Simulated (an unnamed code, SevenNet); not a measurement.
For MgF2 (within 0.1 Å of P4₂/mnm, No. 136, 6 atoms in the cell; start mp-1072956), the machine-learned potential SevenNet-0 (trained on PBE and PBE+U data) gives:

equilibrium lattice constant a: 4.685 Å
lattice parameter c: 3.086 Å

What does r²SCAN+rVV10 in the unnamed code (plane waves, PAW) give for the same quantities?


- lattice constant a: 4.605 Å (decreases by 1.7 %)
- lattice parameter c: 3.038 Å (falls by 1.6 %)

Changes are worked out from the printed values.

Unless a cell is named, each level is at its own relaxed cell (SevenNet-0 11.29, r²SCAN+rVV10 10.74 Å³/atom).

The unnamed code's density-functional and Hartree–Fock values are scalar-relativistic unless marked +SOC, with PAW data made under PBE.

A start named mp-… is a Materials Project structure, which need not be a measured phase.

The unnamed code is a program for electronic structure.
